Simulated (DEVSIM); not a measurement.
Structure: Al/ZrO2/n-Ge capacitor, at 400 K.

| layer (left to right) | material | thickness (nm) | Nd (cm⁻³) |
|---|---|---|---|
| 1 | ZrO2 | 2.50 | - |
| 2 | Ge | 12000 | 2.4e15 |

Metal gate on the left, work function 4.1 eV. Fixed charge at the semiconductor interface 1.3e11 cm⁻² (in units of +e); no interface traps.

This is a model device: material constants are rounded textbook-type values typed into the input, and sizes, dopings and lifetimes were drawn at random. Values at 300 K; Nc and Nv go as T^1.5, mobilities as T to minus their exponent, the gap by Varshni's rule with the affinity fixed.

| parameter | ZrO2 | Ge |
|---|---|---|
| gap (eV) | 5.7 | 0.664 |
| affinity (eV) | 2.6 | 4 |
| permittivity | 25 | 16 |
| Nc (cm⁻³) | - | 1.04e19 |
| Nv (cm⁻³) | - | 6e18 |
| Varshni α (eV/K) | - | 0.000477 |
| Varshni β (K) | - | 235 |

DEVSIM, 1D Poisson equation in equilibrium, Boltzmann statistics, complete ionisation; no quantum confinement or tunnelling. Metal contacts follow the ideal Schottky-Mott rule: no Fermi-level pinning, no interface dipoles.

### Question
Give the band bending (positive: bands bend down) and minority sheet density.

### Answer

```json
[
 {"Vg (V)": "-0.55", "ψs (V)": "-0.316", "minority carriers (cm⁻²)": "2.7e12"},
 {"Vg (V)": "-0.4", "ψs (V)": "-0.196", "minority carriers (cm⁻²)": "1.1e12"},
 {"Vg (V)": "-0.25", "ψs (V)": "-0.052", "minority carriers (cm⁻²)": "8.1e11"},
 {"Vg (V)": "-0.1", "ψs (V)": "0.095", "minority carriers (cm⁻²)": "7.9e11"},
 {"Vg (V)": "0.05", "ψs (V)": "0.227", "minority carriers (cm⁻²)": "7.8e11"}
]
```
